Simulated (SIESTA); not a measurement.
## Short convergence ladders for the (110) slab of Na (cut from a parent of space group no. 229; 4 atoms in the cell)

```yaml
crystal:
  lattice:
    - [3.70771, 0.00000, 0.00000]
    - [-4.94362, 3.49567, 0.00000]
    - [0.00000, 0.00000, 23.08199]
  atoms:
    - { symbol: Na, position: [0.00000, 0.50000, 0.30327] }
    - { symbol: Na, position: [0.00000, 0.00000, 0.43442] }
    - { symbol: Na, position: [0.00000, 0.50000, 0.56558] }
    - { symbol: Na, position: [0.00000, 0.00000, 0.69673] }
```

Base method: GGA PBE, numerical atomic orbitals DZP, PseudoDojo PBE standard norm-conserving potentials (rewritten from UPF to PSML) (SIESTA).

Base settings: XC.functional = GGA; XC.authors = PBE; potentials = PseudoDojo PBE standard; PAO.BasisSize = DZP; PAO.EnergyShift = 0.01 Ry; MeshCutoff = 350 Ry; kgrid.MonkhorstPack = 14 14 1; OccupationFunction = FD; ElectronicTemperature = 0.1 eV; MaxSCFIterations = 150.

Core times come from one kind of shared machine, to one figure; runs under 30 s give none. Their noise is as large as the trend (the 6-atom slab took longer than the 8-atom one), so they show no scaling with size.

**The vacuum**

The mesh stays at the base's, so the ladder's end is converged at best in this setting alone.

Only quantities that move along the ladder and can be compared are tabulated; forces are left out, as grid noise moves with the cell.

| vacuum between outermost atoms (Å) | free energy less the last step's (meV/atom) |
|---|---|
| 3.0 | -149.33 |
| 4.0 | -103.75 |
| 5.0 | -48.25 |
| 6.0 | -15.87 |
| 7.0 | -3.21 |
| 8.0 | -0.03 |
| 10.0 | 0.16 |
| 12.0 | -0.12 |
| 14.0 | 0.02 |
| 17.0 | 0.01 |
| 20.0 | 0.21 |
| 25.0 | -0.07 |
| 30.0 | 0.00 |

At 3.0 Å the gap is about the spacing of the layers themselves, so the periodic images join into nearly bulk Na, with a single k-point across the layers; the first rows show this binding between images.

Smallest vacuum between outermost atoms (Å) that holds the free energy within 5 meV/atom of the last step, with all finer ones: 7.0; the step before is off by 16 meV/atom.

**The depth of the slab**

On a (110) slab of Na (cut from a parent of space group no. 229; 1 atoms in the cell), and deeper slabs.

Surface energy = (E_slab − N e_bulk)/2A, with e_bulk from the bulk crystal on its finest mesh (4631 k-points); errors per atom of slab and bulk, whose meshes differ, grow with N.

The mesh stays at the base's, so the ladder's end is converged at best in this setting alone.

Only quantities that move along the ladder and can be compared are tabulated; forces are left out, as grid noise moves with the cell.

| atoms | unrelaxed surface energy (J/m²) | core time / last (rough) |
|---|---|---|
| 1 | 0.266 | – |
| 2 | 0.302 | – |
| 3 | 0.315 | 0.3 |
| 4 | 0.316 | 0.4 |
| 5 | 0.319 | 0.4 |
| 6 | 0.319 | 0.9 |
| 8 | 0.324 | 0.6 |
| 9 | 0.328 | 1 |

Smallest size that holds the unrelaxed surface energy within 0.05 J/m² of the last step, with all finer ones: 2; the step before is off by 0.062 J/m².

On the base run: the starting cell has typed, rounded lattice constants, without a prior relaxation at this level. The slab is cut from that crystal, and its faces are unrelaxed. Its lattice was rescaled by up to half a per cent. Values carry the incompleteness of an atom-centred basis.

Left out of this page: 1 run of the series outside the window shown, repeating another row's setting, or not comparable.
